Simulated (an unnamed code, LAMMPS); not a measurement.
## Si well of 9 atomic layers along [001] in random Si0.7Ge0.3, 5 % Ge through the well

Cell 16.67 × 16.67 × 49.70 Å, Si498Ge150, 648 atoms. Prepared with Tersoff's 1989 multicomponent potential (SiCGe.tersoff) in LAMMPS: minimisation of the positions in this fixed cell, which stays under tension in the potential (pressure −3.0 GPa). 

That structure was relaxed on in the same fixed cell with PBE, support functions at accuracy medium on the grid of 370 eV (unnamed code). Basis: localised support functions (accuracy medium) on a full density matrix. k-points: zone centre alone; occupations: Fermi-Dirac, 0.010 eV; spin polarisation not allowed. No spin-orbit coupling.

Task: What does DFT change in the classical structure?

Result: The energy falls by 0.3 meV an atom over 3 steps; atoms move by 0.012 Å root mean square, 0.03 Å at most.
| quantity | classical minimum | after DFT steps |
|---|---|---|
| 4-fold atoms (%) | 100.0 | 100.0 |
| spread of bond angles (°) | 0.9 | 1.1 |
